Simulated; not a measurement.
Surface energy of the (10-10) surface of hexagonal (lonsdaleite) Si in its 1x1 cell, outermost plane spacing 1.11 Å in the ideal cut, worked from total energies, which count from the potentials' own zero.

Calculation: RPBE, at the PBE geometry (plane waves to 420 eV, PAW).

Set-up: 16 atoms, 11.1 Å thick at the start; mesh 7x4x1; 0.025 eV smearing; dipole correction on; single point; on the structure that PBE left under its start's symmetry; no spin (no spin-polarised run to compare, though such a face may carry moments), no spin-orbit, no U. The slab's gap on its mesh is only 0.008 eV, less than the smearing, so its frontier states are partly filled.

| quantity | value |
|---|---|
| slab, Si16 | -10218.7114 eV |
| bulk cell, Si4, on the slab's in-plane mesh | -2555.5603 eV |
| area of one face | 24.514 Å² |

Task: What surface energy follows, as the mean over the slab's two faces?

Result: the slab holds N = 4 bulk cells, so E(slab) − N·E(bulk) = 3.530 eV. Divided by 2A = 49.03 Å² this is 72.0 meV/Å², and with 1 eV/Å² = 16.02 J/m², γ = 1.15 J/m².
